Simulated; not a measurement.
# By hand: formation energy of MgRh (CsCl type, Pm-3m) from the elements

Consider the formation energy of MgRh (CsCl type, Pm-3m) from the elements. Reaction: Mg (hcp) + Rh (fcc) → MgRh (CsCl type). A negative value means that the right-hand side lies lower. The value is per atom of the solid.

MgRh (CsCl type, Pm-3m), 2 atoms in the cell; this is a cell whose start was taken from, or built on, an entry of a structure database, and that this text hasn't matched to a measured one; spin state with PBE: run without spin. Conventional cell: a = 3.124 Å, b = 3.124 Å, c = 3.124 Å, α = 90.00°, β = 90.00°, γ = 90.00°.

Setting: static, neutral cells (PAW) whose structures rest at the PBE level. The program runs with its default PAW set. Other levels take these structures. The lattices are those relaxed with PBE, so at other levels the solids can be strained, which adds to the spread. A dispersion term (D3(BJ), or D4 for r2SCAN) was computed beside these levels and is taken off wherever the name lacks it.

Total energies of the cells in eV, at zero smearing width. They compare only within one column; the weights balance every element.

```tsv
cell	atoms	weight	r2SCAN	RPBE
MgRh (CsCl type)	2	+2	-8342.59741	-8337.84879
Mg (hcp)	2	−1	-3852.81142	-3853.23886
Rh (fcc)	1	−2	-6415.26516	-6410.36916
```

r2SCAN: 2 × (-8342.59741) − (-3852.81142) − 2 × (-6415.26516) = -1.853 eV; dividing by 4 atoms gives -0.46 eV/atom.

RPBE: 2 × (-8337.84879) − (-3853.23886) − 2 × (-6410.36916) = -1.720 eV; dividing by 4 atoms gives -0.43 eV/atom.

What follows from the r2SCAN value: A formula unit of MgRh has 2 atoms, so it forms with -0.4633 × 2 = -0.927 eV, or -89.4 kJ/mol at 96.485 kJ/mol per eV.
